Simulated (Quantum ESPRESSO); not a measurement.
## Sensitivity of a calculation on InPd (Pm-3m, 2 atoms in the cell) to its settings

```xyz
2
Lattice="3.2719 0.0000 0.0000 0.0000 3.2719 0.0000 0.0000 0.0000 3.2719" Properties=species:S:1:pos:R:3 pbc="T T T"
In     0.0000     0.0000     0.0000
Pd     1.6359     1.6359     1.6359
```

Base run A: LDA (PW92), PseudoDojo standard norm-conserving (LDA) pseudopotentials in Quantum ESPRESSO, self-consistent single point.

Its settings: ecutwfc = 85 Ry; occupations = smearing; smearing = methfessel-paxton; degauss = 0.0147 Ry; potentials = {In: In.upf, Pd: Pd.upf}; K_POINTS = automatic 8 8 8 0 0 0; conv_thr = 1e-10 Ry.

The starting cell comes from a database of computed structures (which also holds hypothetical and non-ambient phases and stackings), without a prior relaxation at this level. Spin polarisation is off. In the base run, with a pressure of about -7 GPa the cell is away from its equilibrium volume at this level.

ΔF is the free energy per atom less that of run A. A dash stands where there is no value to compare (another energy zero or no entropy term, no result, no spin, no clean gap, or a mesh too coarse for one). Absolute energies have different zeros for different potentials, functionals, Hubbard and dispersion terms and are not compared across them.

```csv
run,change,ΔF (meV/atom),pressure (GPa),k-points
A,base,0.00,-7.26,35
B,nbnd: default → 80,0.00,-7.26,35
C,smearing: methfessel-paxton → gaussian,-4.9,-7.15,35
D,K_POINTS: automatic 8 8 8 0 0 0 → automatic 5 5 5 1 1 1,12.5,-6.48,10
E,ecutwfc: 85 Ry → 128 Ry,-0.83,-7.27,35
F,input_dft: default → pw91; potentials: PseudoDojo standard norm-conserving (PBE) [PW91],–,3.70,35
G,conv_thr: 1e-10 Ry → 0.0073 Ry,1.35,-11.28,35
H,input_dft: default → vdw-df-ob86; potentials: PseudoDojo standard norm-conserving (PBE) [optB86b-vdW],–,0.18,35
I,diagonalization: default → paro,0.00,-7.26,35
J,occupations: smearing → tetrahedra_opt; smearing: methfessel-paxton → default; degauss: 0.0147 Ry → default,24.2,-6.85,35
K,"ecutwfc: 85 Ry → 65 Ry; pseudopotentials: {In: In.upf, Pd: Pd.upf} → {In: In.pz-dn-rrkjus_psl.1.0.0.UPF, Pd: Pd.pz-spn-rrkjus_psl.1.0.0.UPF}; ecutrho: default → 585 Ry [LDA (PZ), PSlibrary ultrasoft (LDA, semicore)]",–,-7.63,35
```

Run F against A: The pressure goes from -7.26 to 3.70 GPa.

Run J against A: The free energy goes up by 24.2 meV/atom and the pressure goes from -7.26 to -6.85 GPa. These shifts hold for the 8 8 8 mesh only, which isn't converged to this level: the other mesh in run D alone moves the free energy by 12.5 meV/atom and the pressure to -6.48 GPa.

Run K against A: The pressure goes from -7.26 to -7.63 GPa.
